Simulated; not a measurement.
This input is the reference run, CdI₂ in the CdI2 type structure (space group P-3m1, No. 164; layered, stacked along the Cartesian z axis), computed with PBE-D3(BJ) (PAW; 420 eV plane waves; spin-orbit coupling left out):

Input:
```yaml
crystal:
  lattice:
    - [4.2421567959, 0, 0]
    - [-2.121078398, 3.6738155521, 0]
    - [0, 0, 6.8224790728]
  atoms:
    - { symbol: Cd, position: [0, 0, 0] }
    - { symbol: I, position: [0.3333333333, 0.6666666667, 0.2535958125] }
    - { symbol: I, position: [0.6666666667, 0.3333333333, 0.7464041875] }
basis: { ecutwfc: 420, ecutrho_ratio: 4, xc_grid: 2, fft_grid_basis: typed }
kpoints: { mp_grid: { grid: [9, 9, 5] } }
hamiltonian:
  xc: pbe
  dispersion: d3bj
  pseudopotentials: { kind: paw }
scf: { occupations: { method: fermi_dirac, width: 0.05 }, convergence: { dr2_threshold: 0.0000000003 } }
output: { forces: true, stress: true }
checkpoint: { write: state.ck, write_every: 1000 }
```

Q: Write the input for this change: tensor shear ε_xz = +1.14 % (engineering shear γ = 0.0228), atoms relaxed at fixed cell.

A: 
Input:
```yaml
crystal:
  lattice:
    - [4.2421567959, 0, 0.0483605875]
    - [-2.121078398, 3.6738155521, -0.0241802937]
    - [0.0777762614, 0, 6.8224790728]
  atoms:
    - { symbol: Cd, position: [0, 0, 0] }
    - { symbol: I, position: [0.3333333333, 0.6666666667, 0.2535958125] }
    - { symbol: I, position: [0.6666666667, 0.3333333333, 0.7464041875] }
basis: { ecutwfc: 420, ecutrho_ratio: 4, xc_grid: 2, fft_grid_basis: typed }
kpoints: { mp_grid: { grid: [9, 9, 5] } }
hamiltonian:
  xc: pbe
  dispersion: d3bj
  pseudopotentials: { kind: paw }
scf: { occupations: { method: fermi_dirac, width: 0.05 }, convergence: { dr2_threshold: 0.0000000003 } }
relax: { f_tol: 0.005, max_steps: 50 }
output: { forces: true, stress: true }
checkpoint: { write: state.ck, write_every: 1000 }
```
This is the input that was run.

The cells carry an imposed strain or load. Whether these cells are dynamically stable was not tested.
